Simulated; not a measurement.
## SrTiO3 under a change: biaxial strain +2.56 %, plane normal [001], relaxed out of plane

Start from SrTiO₃ in the cubic perovskite structure (space group Pm-3m, No. 221; a = 3.9365 Å). Axes: x, y, z lie along the cube axes.

The change: tensile biaxial strain of 2.56 % in the plane normal to [001], as in epitaxy on a mismatched substrate; the out-of-plane cell vector and the atoms relax.

Level of theory: PBE, PAW, cutoff 420 eV, without spin-orbit coupling, earlier PAW set. Settings: 8×8×8 k-points, 0.05 eV Fermi–Dirac smearing.

- Volume per atom: 12.64 Å³ (base 12.20 Å³)
- Shortest interatomic distance: 1.939 Å (base 1.968 Å)
- Energy relative to the base (free energy F): +16 meV/atom
- Pressure (mean of the normal stresses, compression positive): -52.4 kbar (base 0.1 kbar)
- Band gap: 1.72 eV (base 1.85 eV)
- Gap character: indirect, A → Γ
- Smallest direct gap: 2.09 eV (base 2.20 eV)
- Out-of-plane strain: -1.47 %
- Ratio −ε⊥/ε∥: 0.57
- Mean in-plane stress (compression positive): -7.9 GPa

Cost of the whole job for the changed cell (relaxation, final SCF and bands): about 50 core-seconds (a rough figure).

No phonon test of stability was made. The final runs are not spin-polarised. Many cubic perovskites are stable only at high temperature; tilts and polar distortions were not tested. k-point labels follow each cell's own Brillouin zone.
